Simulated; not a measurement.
Starting structure for CH3 on the 1x1 (111) surface of fcc Ni, ferromagnetic, one in a 2x2 cell, started at the site 'hollow Ni-Ni-Ni over Ni at depth 2.0 Å'.

```xyz
20
Lattice="4.9771 0.0000 0.0000 -2.4886 4.3103 0.0000 0.0000 0.0000 25.5000" Properties=species:S:1:pos:R:3 pbc="T T T"
Ni     0.0000     1.4368     9.7295
Ni    -1.2443     3.5919     9.7295
Ni     2.4886     1.4368     9.7295
Ni     1.2443     3.5919     9.7295
Ni     1.2443     0.7184    11.7361
Ni     0.0000     2.8736    11.7361
Ni     3.7329     0.7184    11.7361
Ni     2.4886     2.8736    11.7361
Ni     0.0000     0.0000    13.7639
Ni    -1.2443     2.1552    13.7639
Ni     2.4886     0.0000    13.7639
Ni     1.2443     2.1552    13.7639
Ni     0.0000     1.4368    15.7705
Ni    -1.2443     3.5919    15.7705
Ni     2.4886     1.4368    15.7705
Ni     1.2443     3.5919    15.7705
C      1.2443     2.1552    17.2105
H      2.2743     2.1552    17.5805
H      0.7293     3.0472    17.5805
H      0.7293     1.2632    17.5805
```

Calculation: PBE (plane waves to 420 eV, PAW).

Set-up: 20 atoms, 6.0 Å thick at the start under the adsorbate (thin: gaps and levels are the slab's own); mesh 7x7x1; 0.1 eV smearing; dipole correction on; 8 atoms held, the rest relaxed; symmetry of the start imposed; spin-polarised, no spin-orbit, no U, no dispersion correction. Held atoms (counted from 1): 1, 2, 3, 4, 5, 6, 7, 8.

**Question.** Which atoms move most when this structure relaxes, how far, and what energy is gained?

**Answer.** the energy falls by 0.43 eV. The run ends with a moment of 10.0 μB a cell. At the end it is bonded to 3 Ni. In PBE it is, or lies within 0.03 eV of, the lowest of the starts that converged. Moves over a fifth of the largest (Å, atoms counted from 1):

```csv
atom,Δx,Δy,Δz
H18,-0.14,-0.51,0.22
H19,0.51,0.14,0.22
H20,-0.38,0.37,0.22
C17,0.00,0.00,0.16
```

Path of the relaxation:

| step | E − E_final (eV) | largest force component (eV/Å) |
|---|---|---|
| 1 | 0.428 | 0.654 |
| 2 | 0.173 | 0.494 |
| 3 | 0.057 | 0.719 |
| 4 | 0.002 | 0.162 |
| 5 | 0.000 | 0.028 |
| 6 | 0.000 | 0.028 |
